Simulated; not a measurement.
Base system: AlP in the zinc blende structure (space group F-43m, No. 216; a = 5.479 Å).

Modification: a negative pressure, −2 GPa.

Calculations: r2SCAN, PAW, 500 eV (no spin-orbit coupling).

Base, band edges from the VBM (valence, conduction): X -2.16, 1.93; W -2.85, 4.70; L -0.79, 3.28; Γ 0.00, 3.91; K -1.78, 2.81; U -1.78, 2.81 eV.

Give the band edges at the high-symmetry points of the new zone, measured from its valence-band maximum.


```
point  valence edge (eV)  conduction edge (eV)
-----  -----------------  --------------------
Γ                   0.00                  3.70
X                  -2.12                  1.97
U                  -1.74                  2.82
K                  -1.74                  2.82
L                  -0.77                  3.19
W                  -2.78                  4.69
```

The gap is 1.97 eV, indirect, Γ → X.

Load acts through the strain it causes; cell and atoms are relaxed under it. Stability against distortions was not tested.
